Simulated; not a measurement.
## (ZnS)1/(CdS)5 wurtzite (10-10) superlattice on ZnS (ZnS held in this type, which need not be the stable form)

A (10-10) superlattice of 1 layers of ZnS and 5 of CdS (both in the wurtzite type), in-plane lattice that of ZnS; the cell holds Zn2S12Cd10 (ZnS held in this type, which need not be the stable form).

These are PBE (plane waves to 420 eV, PAW) values and carry that method's errors. Spin–orbit coupling is left out; PBE gaps are too small against experiment. Its k-point mesh 6×4×1, Fermi–Dirac width 0.01 eV.

The period is 23.10 Å. The in-plane lattice vector comes out as 3.845 Å and the strain of bulk CdS held on this lattice, in plane and along the normal is -8.37 and -7.66 %, then +8.91 %. The PBE gap of the superlattice over the mesh and listed points off it comes out as 1.01 eV.

```yaml
crystal:
  lattice:
    - [3.84516, 0.00000, 0.00000]
    - [0.00000, 6.30568, 0.00000]
    - [0.00000, 0.00000, 23.09960]
  atoms:
    - { symbol: Zn, position: [0.00000, 0.99444, 0.00033] }
    - { symbol: S, position: [0.00000, 0.36548, 0.00174] }
    - { symbol: Zn, position: [0.50000, 0.49444, 0.04884] }
    - { symbol: S, position: [0.50000, 0.86548, 0.04743] }
    - { symbol: Cd, position: [0.50000, 0.98837, 0.15236] }
    - { symbol: S, position: [0.50000, 0.38782, 0.14598] }
    - { symbol: Cd, position: [0.00000, 0.49094, 0.21089] }
    - { symbol: S, position: [0.00000, 0.88978, 0.21789] }
    - { symbol: Cd, position: [0.00000, 0.99081, 0.32422] }
    - { symbol: S, position: [0.00000, 0.38940, 0.31716] }
    - { symbol: Cd, position: [0.50000, 0.49066, 0.38229] }
    - { symbol: S, position: [0.50000, 0.88917, 0.38926] }
    - { symbol: Cd, position: [0.50000, 0.99031, 0.49558] }
    - { symbol: S, position: [0.50000, 0.38881, 0.48851] }
    - { symbol: Cd, position: [0.00000, 0.49031, 0.55359] }
    - { symbol: S, position: [0.00000, 0.88881, 0.56066] }
    - { symbol: Cd, position: [0.00000, 0.99066, 0.66688] }
    - { symbol: S, position: [0.00000, 0.38917, 0.65991] }
    - { symbol: Cd, position: [0.50000, 0.49081, 0.72495] }
    - { symbol: S, position: [0.50000, 0.88940, 0.73201] }
    - { symbol: Cd, position: [0.50000, 0.99094, 0.83828] }
    - { symbol: S, position: [0.50000, 0.38978, 0.83128] }
    - { symbol: Cd, position: [0.00000, 0.48837, 0.89681] }
    - { symbol: S, position: [0.00000, 0.88782, 0.90319] }
```
